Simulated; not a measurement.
H on the 1x1 (0001) surface of hexagonal WC (cut with top plane W), one in a 2x2 cell, energies for each (29.6 Å²). Energies are against ½ H2(g), without zero-point or thermal terms; each row is named by its start.

Host crystal: hexagonal WC, a metal or without a clear band gap (PBE).

Computed with PBE (plane waves to 420 eV, PAW).

Model: 29-atom slab, 8.4 Å thick at the start under the adsorbate (thin: gaps and levels are the slab's own), 6x6x1 mesh, Fermi-Dirac 0.1 eV, dipole correction, 12 atoms held, the rest relaxed; each run with such symmetry as its start has; no spin, no spin-orbit, no U, no dispersion correction.

A negative adsorption energy means that the adsorbate is more stable on the surface than in its reference. Starts that drift may end in the same place. Heights count from the host atoms within 0.3 Å of the top one.

```json
[
 {"starting site": "top W", "E_ads (eV)": "___", "height (Å)": "1.83", "nearest host atom (Å)": "W 1.78", "bonded to": "W", "Δ work function (eV)": "0.44", "lateral drift (Å)": "0.0"},
 {"starting site": "over C at depth 1.4 Å", "E_ads (eV)": "-0.74", "height (Å)": "1.06", "nearest host atom (Å)": "W 2.01", "bonded to": "3 W", "Δ work function (eV)": "-0.47", "lateral drift (Å)": "0.0"},
 {"starting site": "hollow W-W-W", "E_ads (eV)": "-0.89", "height (Å)": "0.96", "nearest host atom (Å)": "W 1.97", "bonded to": "3 W", "Δ work function (eV)": "-0.35", "lateral drift (Å)": "0.0"},
 {"starting site": "bridge W-W (span 2.9 Å)", "E_ads (eV)": "-0.89", "height (Å)": "0.96", "nearest host atom (Å)": "W 1.97", "bonded to": "3 W", "Δ work function (eV)": "-0.35", "lateral drift (Å)": "0.8"}
]
```

Problem. Fill in the missing entries.

Solution. 
- top W, E_ads (eV): 0.29
